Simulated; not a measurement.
Consider an 8-atom supercell of PbSe in the rock salt structure (space group Fm-3m, No. 225; a = 6.178 Å) at its relaxed geometry.

Computed with r2SCAN, PAW, 500 eV (no spin-orbit coupling).

Before the change:

| Quantity | Result |
|---|---|
| Pressure | 0.1 GPa |

It is then changed as follows: one Pb atom is replaced by Sn, atoms relaxed at fixed cell, starting from a slightly rattled geometry.

Tabulated Pauling electronegativity and covalent radius: Pb 2.33, 1.46 Å; Sn 1.96, 1.39 Å.

Q: How does this affect the shift of the substituted atom off its lattice site?

A: The shift of the substituted atom off its lattice site comes out as 0.19 Å.

Q: Predict the new pressure.

A: The pressure shrinks by 0.2 GPa to -0.1 GPa.

Q: Estimate the effect on the largest displacement of a host atom from its site in the perfect cell.

A: The largest displacement of a host atom from its site in the perfect cell amounts to 0.18 Å.

In so small a cell the defect repeats every few ångströms: this is an ordered compound, not a dilute defect. The defect cell was run spin-polarised and ends with 0.0 μB, as expected for Sn replacing Pb, which has the same number of valence electrons.
